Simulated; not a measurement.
**CdGa2Se4, response to strain**

Consider CdGa$_{2}$Se$_{4}$ (space group I-4, No. 82; a = 5.726 Å, c = 10.781 Å). Axes: x, y, z lie along a, b, c of the conventional cell.

Strains are applied to the cell and any free atomic positions relax.

The values are results of PBEsol (plane waves to 420 eV, PAW, spin-orbit coupling left out), not measurements.

Notes on the quantities. pressure: mean of the normal stresses, compression positive; energy relative to the base: free energy F.

```json
[
 {"case": "base", "pressure": "0.0 kbar", "energy relative to the base": "0 meV/atom", "shortest interatomic distance": "2.422 Å"},
 {"case": "uniaxial strain ε_xx = −3.00 %", "pressure": "11.8 kbar", "energy relative to the base": "+3.9 meV/atom", "shortest interatomic distance": "2.409 Å"},
 {"case": "uniaxial strain ε_xx = −2.25 %", "pressure": "8.6 kbar", "energy relative to the base": "+2.2 meV/atom", "shortest interatomic distance": "2.412 Å"},
 {"case": "uniaxial strain ε_xx = −1.50 %", "pressure": "5.6 kbar", "energy relative to the base": "+1.0 meV/atom", "shortest interatomic distance": "2.415 Å"},
 {"case": "uniaxial strain ε_xx = −0.75 %", "pressure": "2.7 kbar", "energy relative to the base": "+0.2 meV/atom", "shortest interatomic distance": "2.418 Å"}
]
```

Stability against distortions was not tested.

The program is a code for electronic structure.
